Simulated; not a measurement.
## BeSe, response to strain

Consider BeSe in the zinc blende structure (space group F-43m, No. 216).

```
CELL_PARAMETERS angstrom
      0.00000     2.58091     2.58091
      2.58091     0.00000     2.58091
      2.58091     2.58091     0.00000
ATOMIC_POSITIONS crystal
  Se 0.75000 0.75000 0.75000
  Be 0.00000 0.00000 0.00000
```

Strains are applied to the cell and any free atomic positions relax.

Calculations: unnamed code, r2SCAN, PAW, cutoff 500 eV, spin-orbit coupling left out.

| isotropic strain (%) | band gap (eV) |
|---|---|
| -4.88 | 2.76 |
| -1.56 | ? |
| 0 | 3.12 |
| 4.89 | 3.38 |

Q: Fit E_g = E₀ + Dε (ε in %) to the rows shown and predict the withheld row.

A: Least squares on the printed values gives E₀ = 3.09 eV, D = 63.5 meV per % of strain (largest residual 0.03 eV); this predicts 2.99 eV, and the run gives 3.02 eV, 0.03 higher.

Whether these cells are dynamically stable was not tested.
